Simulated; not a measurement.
Start of a relaxation of (CdS)3/(CdSe)9 wurtzite (0001) superlattice on CdSe:

```xyz
24
Lattice="4.3828 0.0000 0.0000 -2.1914 3.7956 0.0000 0.0000 0.0000 42.1434" Properties=species:S:1:pos:R:3 pbc="T T T"
Cd     0.0000     2.5304     0.0000
S      0.0000     2.5304     2.4932
Cd     2.1914     1.2652     3.3155
S      2.1914     1.2652     5.8087
Cd     0.0000     2.5304     6.6310
S      0.0000     2.5304     9.1242
Cd     2.1914     1.2652     9.9465
Se     2.1914     1.2652    12.6367
Cd     0.0000     2.5304    13.5239
Se     0.0000     2.5304    16.2141
Cd     2.1914     1.2652    17.1013
Se     2.1914     1.2652    19.7916
Cd     0.0000     2.5304    20.6788
Se     0.0000     2.5304    23.3690
Cd     2.1914     1.2652    24.2562
Se     2.1914     1.2652    26.9464
Cd     0.0000     2.5304    27.8336
Se     0.0000     2.5304    30.5239
Cd     2.1914     1.2652    31.4111
Se     2.1914     1.2652    34.1013
Cd     0.0000     2.5304    34.9885
Se     0.0000     2.5304    37.6788
Cd     2.1914     1.2652    38.5660
Se     2.1914     1.2652    41.2562
```

Level of theory: PBE (plane waves to 420 eV, PAW). Spin–orbit coupling is left out. Its k-point mesh 6×6×1, Fermi–Dirac width 0.01 eV.

Held fixed: cell quantities a, b, angles; free forces relaxed under 0.02 eV/Å.

### Question
What does it relax into, and how much energy is released?

### Answer
The energy falls by 0.083 eV, and the end has space group P3m1, which the start had and the run cannot lower.

```xyz
24
Lattice="4.3828 0.0000 0.0000 -2.1914 3.7956 0.0000 0.0000 0.0000 42.0620" Properties=species:S:1:pos:R:3 pbc="T T T"
Cd     0.0000     2.5304     0.0160
S      0.0000     2.5304     2.5893
Cd     2.1914     1.2652     3.3080
S      2.1914     1.2652     5.8823
Cd     0.0000     2.5304     6.5968
S      0.0000     2.5304     9.1717
Cd     2.1914     1.2652     9.8870
Se     2.1914     1.2652    12.5795
Cd     0.0000     2.5304    13.4639
Se     0.0000     2.5304    16.1529
Cd     2.1914     1.2652    17.0404
Se     2.1914     1.2652    19.7289
Cd     0.0000     2.5304    20.6168
Se     0.0000     2.5304    23.3051
Cd     2.1914     1.2652    24.1934
Se     2.1914     1.2652    26.8818
Cd     0.0000     2.5304    27.7704
Se     0.0000     2.5304    30.4588
Cd     2.1914     1.2652    31.3475
Se     2.1914     1.2652    34.0359
Cd     0.0000     2.5304    34.9244
Se     0.0000     2.5304    37.6128
Cd     2.1914     1.2652    38.5011
Se     2.1914     1.2652    41.1894
```
